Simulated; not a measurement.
A structure of Mo3Si (1 1 1) on silicon (1 1 1) (film strained to the substrate, started from cuts of the bulks and a machine-learned relaxation; slabs Si30 and Si7Mo24, which can lie off the formulas) off equilibrium:

```yaml
crystal:
  lattice:
    - [6.69935, 0.00000, -0.08802]
    - [-3.34968, 5.80181, -0.01368]
    - [-1.79222, 1.15417, 27.42549]
  atoms:
    - { symbol: Si, position: [0.78141, 0.10406, 0.02030] }
    - { symbol: Si, position: [0.62520, 0.65961, 0.02236] }
    - { symbol: Si, position: [0.33846, 0.83136, 0.02262] }
    - { symbol: Si, position: [0.00228, 0.23361, 0.09361] }
    - { symbol: Si, position: [0.66420, 0.55925, 0.10378] }
    - { symbol: Si, position: [0.32818, 0.88621, 0.10456] }
    - { symbol: Si, position: [0.00055, 0.54709, 0.13011] }
    - { symbol: Si, position: [0.67818, 0.89370, 0.13203] }
    - { symbol: Si, position: [0.33296, 0.21912, 0.12842] }
    - { symbol: Si, position: [0.02604, 0.53864, 0.21639] }
    - { symbol: Si, position: [0.69492, 0.87505, 0.21729] }
    - { symbol: Si, position: [0.35846, 0.20636, 0.21574] }
    - { symbol: Si, position: [0.03427, 0.86899, 0.24506] }
    - { symbol: Si, position: [0.70007, 0.20335, 0.24521] }
    - { symbol: Si, position: [0.36705, 0.53484, 0.24479] }
    - { symbol: Si, position: [0.05783, 0.85737, 0.33115] }
    - { symbol: Si, position: [0.72513, 0.19177, 0.33130] }
    - { symbol: Si, position: [0.39108, 0.52197, 0.33093] }
    - { symbol: Si, position: [0.06464, 0.18614, 0.35983] }
    - { symbol: Si, position: [0.73350, 0.52108, 0.36033] }
    - { symbol: Si, position: [0.39898, 0.85185, 0.35876] }
    - { symbol: Si, position: [0.08946, 0.17590, 0.44620] }
    - { symbol: Si, position: [0.76460, 0.51552, 0.44716] }
    - { symbol: Si, position: [0.42805, 0.83938, 0.44449] }
    - { symbol: Si, position: [0.10092, 0.50672, 0.47630] }
    - { symbol: Si, position: [0.77267, 0.84465, 0.47809] }
    - { symbol: Si, position: [0.43337, 0.17570, 0.47072] }
    - { symbol: Si, position: [0.10020, 0.52300, 0.56271] }
    - { symbol: Si, position: [0.88510, 0.96321, 0.56166] }
    - { symbol: Si, position: [0.46851, 0.94577, 0.53536] }
    - { symbol: Si, position: [0.82798, 0.59583, 0.63592] }
    - { symbol: Si, position: [0.50746, 0.92349, 0.68171] }
    - { symbol: Mo, position: [0.41411, 0.25375, 0.65700] }
    - { symbol: Mo, position: [0.21815, 0.91022, 0.60206] }
    - { symbol: Mo, position: [0.17345, 0.51292, 0.65774] }
    - { symbol: Mo, position: [0.51187, 0.69132, 0.60371] }
    - { symbol: Mo, position: [0.91659, 0.01704, 0.65703] }
    - { symbol: Mo, position: [0.72738, 0.20359, 0.60177] }
    - { symbol: Si, position: [0.18856, 0.24801, 0.73915] }
    - { symbol: Si, position: [0.86773, 0.57333, 0.79435] }
    - { symbol: Mo, position: [0.77751, 0.91148, 0.76613] }
    - { symbol: Mo, position: [0.59625, 0.58381, 0.71211] }
    - { symbol: Mo, position: [0.52621, 0.15961, 0.76607] }
    - { symbol: Mo, position: [0.84691, 0.33466, 0.71180] }
    - { symbol: Mo, position: [0.27772, 0.66105, 0.76621] }
    - { symbol: Mo, position: [0.09811, 0.83732, 0.71160] }
    - { symbol: Si, position: [0.54642, 0.89766, 0.84773] }
    - { symbol: Si, position: [0.22644, 0.22196, 0.90702] }
    - { symbol: Mo, position: [0.13789, 0.55883, 0.87706] }
    - { symbol: Mo, position: [0.95845, 0.23648, 0.82142] }
    - { symbol: Mo, position: [0.88599, 0.81039, 0.87669] }
    - { symbol: Mo, position: [0.20648, 0.98604, 0.82176] }
    - { symbol: Mo, position: [0.63458, 0.30890, 0.87652] }
    - { symbol: Mo, position: [0.45653, 0.48465, 0.82160] }
    - { symbol: Si, position: [0.90437, 0.54770, 0.95086] }
    - { symbol: Mo, position: [0.50999, 0.25337, 0.98779] }
    - { symbol: Mo, position: [0.32276, 0.89356, 0.92992] }
    - { symbol: Mo, position: [0.19467, 0.42556, 0.99250] }
    - { symbol: Mo, position: [0.55411, 0.63047, 0.92988] }
    - { symbol: Mo, position: [0.02272, 0.94200, 0.98787] }
    - { symbol: Mo, position: [0.81950, 0.12968, 0.92904] }
```

Method: PBE (plane waves to 420 eV, PAW). Scalar-relativistic, without spin–orbit coupling; the runs are not spin-polarised. Its k-point mesh 5×5×1, Fermi–Dirac width 0.05 eV.

Task: What forces act on the atoms (eV/Å, in the order given), and what is the pressure?

Result: 
```
atom      Fx      Fy      Fz
----  ------  ------  ------
Si1   -0.233  -0.423  -0.010
Si2   -0.241   0.314   0.242
Si3    0.325  -0.150   0.308
Si4    0.114   0.330   0.733
Si5    0.091  -0.033   0.203
Si6    0.017   0.032   0.296
Si7    0.080  -0.031   0.044
Si8    0.017   0.120  -0.222
Si9   -0.026   0.001   0.088
Si10  -0.009  -0.048  -0.008
Si11   0.036   0.067   0.182
Si12  -0.040  -0.026  -0.121
Si13   0.054  -0.001  -0.022
Si14  -0.024   0.021  -0.007
Si15  -0.010  -0.003  -0.056
Si16   0.051   0.009   0.081
Si17  -0.049  -0.005   0.107
Si18   0.057   0.012  -0.011
Si19   0.113   0.079  -0.060
Si20  -0.150   0.006   0.045
Si21  -0.005  -0.043  -0.271
Si22  -0.097  -0.005  -0.009
Si23   0.087   0.086   0.064
Si24   0.084  -0.071   0.008
Si25   0.068  -0.043   0.123
Si26  -0.032  -0.011   0.005
Si27   0.098  -0.131  -0.038
Si28   0.077  -0.318  -0.438
Si29   0.199   0.163  -0.235
Si30  -0.053  -0.076   0.700
Si31  -0.220  -0.155  -0.079
Si32  -0.007  -0.009   0.209
Mo33  -0.248  -0.382   0.123
Mo34  -0.774   0.404   0.714
Mo35   0.636  -0.079   0.085
Mo36  -0.118  -0.085   0.023
Mo37  -0.189   0.622   0.115
Mo38   0.399   0.115   0.485
Si39  -0.142   0.034  -0.118
Si40  -0.010  -0.037  -0.030
Mo41   0.097  -0.033  -0.004
Mo42  -0.063  -0.020   0.321
Mo43  -0.057   0.054   0.122
Mo44   0.008  -0.063   0.524
Mo45  -0.180  -0.002  -0.094
Mo46   0.217  -0.038   0.346
Si47   0.009   0.021   0.172
Si48   0.034  -0.005  -0.194
Mo49   0.222  -0.009  -0.384
Mo50  -0.100  -0.010  -0.098
Mo51  -0.141   0.066  -0.284
Mo52   0.072  -0.077  -0.127
Mo53  -0.091  -0.109  -0.458
Mo54   0.071   0.012  -0.017
Si55   0.024   0.005  -0.084
Mo56   0.545  -0.838  -0.934
Mo57   0.193   0.731   0.011
Mo58   0.178   0.713  -1.021
Mo59  -0.495  -0.029  -0.031
Mo60  -0.995  -0.012  -1.039
Mo61   0.528  -0.611   0.022
```

Pressure: 1.17 GPa.
